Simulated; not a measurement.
A 161-atom cell of H interstitial started on O in beta Ga2O3, charge +1, off equilibrium (a step of a relaxation). These are PBE, PAW (plane waves to 420 eV) values and carry that method's errors. Γ-point k-points, no spin polarisation. The relaxation began from host sites, with small random moves. Other starts of this defect can end lower.

```
161
Lattice="12.455 0.000 0.002 0.000 12.334 0.000 -2.785 0.000 11.420" Properties=species:S:1:pos:R:3 pbc="T T T"
Ga    -0.018    -0.049     4.553
Ga     1.483     1.540     1.768
Ga     3.247     0.000     3.950
Ga     4.822     1.533     1.174
Ga     6.234     1.539     4.545
Ga     7.762     0.008     1.799
Ga     9.541     1.588     3.883
Ga    11.085     0.038     1.206
O     -0.937     1.512     4.225
O      1.829     0.005     0.594
O      1.362    -0.032     3.273
O      3.413     1.538     2.444
O      2.938     1.570     5.038
O      5.813     0.004     1.467
O      5.241    -0.008     4.239
O      8.115     1.547     0.620
O      7.603     1.538     3.234
O      9.671    -0.018     2.431
O      9.176     0.007     5.090
O     12.081     1.573     1.509
Ga    -1.380     0.001    10.256
Ga     0.146     1.543     7.495
Ga     1.898     0.002     9.631
Ga     3.426     1.543     6.891
Ga     4.839     1.544    10.248
Ga     6.364     0.004     7.505
Ga     8.124     1.540     9.630
Ga     9.665    -0.005     6.888
O     -2.378     1.548     9.946
O      0.443    -0.001     6.371
O     -0.012     0.003     8.927
O      2.070     1.537     8.200
O      1.566     1.549    10.802
O      4.437     0.004     7.179
O      3.857     0.004     9.951
O      6.723     1.541     6.340
O      6.218     1.546     8.929
O      8.287     0.001     8.188
O      7.789     0.009    10.797
O     10.653     1.543     7.188
Ga     0.005     3.119     4.585
Ga     1.531     4.619     1.791
Ga     3.294     3.080     3.925
Ga     4.827     4.627     1.165
Ga     6.238     4.619     4.532
Ga     7.769     3.086     1.802
Ga     9.527     4.634     3.917
Ga    11.077     3.115     1.218
O     -0.990     4.624     4.235
O      1.884     3.081     0.615
O      1.432     3.059     3.210
O      3.448     4.623     2.482
O      2.961     4.620     5.092
O      5.819     3.090     1.474
O      5.248     3.085     4.238
O      8.104     4.633     0.623
O      7.606     4.633     3.231
O      9.680     3.092     2.485
O      9.186     3.077     5.093
O     12.057     4.628     1.467
Ga    -1.384     3.091    10.248
Ga     0.141     4.631     7.498
Ga     1.909     3.086     9.619
Ga     3.440     4.624     6.886
Ga     4.843     4.632    10.252
Ga     6.366     3.082     7.498
Ga     8.141     4.626     9.632
Ga     9.653     3.089     6.889
O     -2.381     4.622     9.945
O      0.490     3.087     6.341
O     -0.009     3.086     8.928
O      2.069     4.631     8.199
O      1.562     4.630    10.806
O      4.420     3.084     7.178
O      3.845     3.082     9.946
O      6.724     4.625     6.339
O      6.212     4.631     8.942
O      8.284     3.088     8.193
O      7.785     3.091    10.796
O     10.656     4.627     7.188
Ga     0.008     6.171     4.544
Ga     1.540     7.715     1.799
Ga     3.305     6.162     3.921
Ga     4.829     7.702     1.174
Ga     6.240     7.715     4.544
Ga     7.756     6.168     1.797
Ga     9.523     7.700     3.921
Ga    11.046     6.161     1.180
O     -0.988     7.717     4.246
O      1.889     6.166     0.626
O      1.385     6.172     3.221
O      3.456     7.703     2.478
O      2.955     7.704     5.096
O      5.819     6.174     1.464
O      5.239     6.167     4.252
O      8.111     7.715     0.630
O      7.613     7.715     3.225
O      9.687     6.159     2.490
O      9.184     6.160     5.083
O     12.045     7.716     1.465
Ga    -1.380     6.175    10.243
Ga     0.151     7.708     7.497
Ga     1.912     6.161     9.625
Ga     3.429     7.717     6.883
Ga     4.854     7.710    10.242
Ga     6.380     6.163     7.508
Ga     8.137     7.701     9.627
Ga     9.663     6.172     6.878
O     -2.372     7.715     9.952
O      0.487     6.171     6.325
O     -0.007     6.160     8.934
O      2.067     7.706     8.204
O      1.564     7.713    10.806
O      4.426     6.167     7.170
O      3.855     6.164     9.947
O      6.708     7.712     6.335
O      6.206     7.710     8.939
O      8.294     6.168     8.188
O      7.789     6.170    10.791
O     10.658     7.717     7.182
Ga     0.036     9.252     4.592
Ga     1.565    10.833     1.760
Ga     3.304     9.251     3.911
Ga     4.827    10.784     1.177
Ga     6.240    10.795     4.530
Ga     7.767     9.259     1.796
Ga     9.498    10.766     3.872
Ga    11.035     9.235     1.230
O     -0.977    10.851     4.250
O      1.887     9.254     0.628
O      1.403     9.204     3.255
O      3.398    10.809     2.484
O      2.921    10.826     5.125
O      5.821     9.242     1.472
O      5.246     9.256     4.239
O      8.105    10.798     0.618
O      7.605    10.783     3.226
O      9.689     9.257     2.487
O      9.181     9.249     5.080
O     12.072    10.795     1.414
Ga    -1.382     9.244    10.241
Ga     0.139    10.785     7.503
Ga     1.901     9.255     9.621
Ga     3.424    10.792     6.879
Ga     4.841    10.786    10.248
Ga     6.370     9.256     7.498
Ga     8.131    10.783     9.630
Ga     9.666     9.248     6.880
O     -2.378    10.784     9.957
O      0.488     9.242     6.331
O     -0.013     9.243     8.941
O      2.063    10.798     8.203
O      1.560    10.787    10.791
O      4.436     9.249     7.183
O      3.849     9.256     9.960
O      6.715    10.786     6.327
O      6.207    10.794     8.932
O      8.298     9.255     8.197
O      7.793     9.256    10.793
O     10.658    10.798     7.173
H      0.488     0.016     2.728
```

Q: Which atoms (counted from 1) feel the largest forces, and how much energy is released by the end of this relaxation?

A: 
```tsv
atom	Fx	Fy	Fz	size (eV/Å)
Ga1	-1.01	1.54	4.18	4.57
Ga2	2.43	2.81	-1.33	3.95
Ga122	0.60	-3.04	-1.61	3.50
Ga3	3.08	0.30	0.40	3.12
O11	-2.53	0.06	-1.34	2.86
Ga8	-1.30	-0.64	-1.64	2.19
```
Relaxation lowers the energy by 2.42 eV.
